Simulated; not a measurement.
**HfC: stress against strain**

HfC (rock salt, Fm-3m, 12.579 Å³/atom at rest) under an equal strain ε in the (111) plane with the normal axis free, as in a coherent film. PBE in a plane-wave DFT program (PAW, default set), 420 eV, 21×21×21 Γ-centred mesh, Fermi-Dirac smearing 0.10 eV; ions are relaxed within the symmetry of each cell. Stress is positive for a compressed cell.

Here s stands for strain and y for stress xx.

| strain (%) | stress xx (GPa) |
|---|---|
| -2.50 | ? |
| -1.25 | 6.81 |
| -0.83 | 4.46 |
| -0.42 | 2.23 |
| 0.00 | 0.01 |
| 0.42 | -2.15 |
| 0.83 | -4.18 |
| 1.25 | -6.21 |

Taking a straight line for y over the 7 complete rows: Means: s 0, y 0.139. About the means, the sum of products is -25.286 and the sum of squares of s is 4.8556; the slope is their ratio. Least squares gives y = 0.139 - 5.2076·s. Residuals (row less fit): 0.161, -0.001, -0.096, -0.129, -0.102, 0.003, 0.160; standard error 0.133 (degrees of freedom: 5). The slope gives the biaxial elastic modulus of this plane = 521 ± 6 GPa.

Task: Estimate the missing y (s = -2.50); what did the run itself give?

Result: y = 0.139 - 5.2076 × (-2.50) = 13.158 GPa. The calculation gives 14.22 GPa, 1.062 GPa above the prediction (5.2 % of the range of y in the table). The row lies outside the fitted rows, so this is an extrapolation. From the scatter of the fitted rows alone, a prediction at this place has a standard error of 0.207 GPa, so the miss is 5.1 times that.

One order more, fitted to all 13 runs of the series, follows each within 0.01, so the miss is the next term of a smooth law. In a metal these values are sensitive to mesh and smearing; energies are taken to zero smearing, stresses follow the free energy. Rows are the converged runs of the series near zero and its far end; series whose fitted rows scatter by over a few per cent of the range, as at a crossing or softening among them, aren't shown in this form. Most that stay on the fit to the last digits aren't either.
